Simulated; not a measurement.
The reference is PbTiO₃ in the cubic perovskite structure (space group Pm-3m, No. 221; a = 3.935 Å). Axes: x, y, z lie along the cube axes.

Calculations: r2SCAN (plane waves to 500 eV, PAW, without spin-orbit coupling).

For the base:

| Item | Result |
|---|---|
| Band gap | 1.92 eV |
| Hole mass | 0.24 mₑ along k, 0.76 mₑ across (at X) |

Now apply this change: uniaxial strain ε_yy = −0.35 %, all other strain components held at zero; the atoms relax in the strained cell.

Question: What happens to the stress?

Answer: The stress (xx, yy, zz, yz, xz, xy; compression positive) amounts to (0.46, 1.14, 0.46, 0.00, 0.00, 0.00) GPa.

Question: What does the calculation give for the band gap after the change?

Answer: The band gap shrinks by 0.02 eV, from 1.92 eV to 1.90 eV.

Question: How does this affect the energy relative to the base?

Answer: The energy hardly moves.

Question: How does this affect the hole mass?

Answer: The hole mass goes from 0.24 mₑ along k, 0.76 mₑ across (at X) to 0.24 mₑ along k, 0.75 mₑ across (at X).

With Pb present, leaving out spin-orbit coupling can change the band edges. Effective masses come from finite differences of ±0.01 Å⁻¹. Along k means along the line from Γ to the band edge. Whether these cells are dynamically stable was not tested. All final runs are without spin polarisation. Many cubic perovskites are stable only at high temperature; tilts and polar distortions were not tested. This is not the structure that PbTiO3 has at room temperature and ambient pressure.

The program is a first-principles code.
